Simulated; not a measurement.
Where the default PAW files enter, the runs use the earlier of the program's two default sets.

```
O2Si
1.0
    4.91497     0.00000     0.00000
   -2.45748     4.25649     0.00000
    0.00000     0.00000     5.43130
Si O
3 6
Direct
  0.46891   0.00000   0.00000
  0.00000   0.46891   0.33333
  0.53109   0.53109   0.66667
  0.58661   0.85583   0.78489
  0.14417   0.73078   0.11822
  0.26922   0.41339   0.45156
  0.73078   0.14417   0.21511
  0.41339   0.26922   0.88178
  0.85583   0.58661   0.54844
```

Space group of this cell: P3_121. The cell is taken as given.

These are r2SCAN (plane waves, PAW) values and carry that method's errors.

The current runs along the normal of the first two printed vectors; no spin-orbit coupling. Scaled by the factor s: both lengths across the current (ions clamped). Meshes 12×12×6 and 12×12 across the current in all rows.

```
s     mean pressure (GPa)  slowest mid-gap decay constant κ (1/Å)
----  -------------------  --------------------------------------
0.98                  8.8                                   0.526
1.00                  0.1                                   0.515
1.02                 -7.3                                       ?
```

**Question.** Take the slope of the slowest mid-gap decay constant κ against ln s from the two given rows, extrapolate to s = 1.02, and say what the run there gives.

**Answer.** Slope = (0.526 − 0.515) / ln 0.98 = -0.544 1/Å. The line gives 0.515 + (-0.544) × ln 1.02 = 0.504 1/Å. The run gives 0.504 1/Å, as the line does.
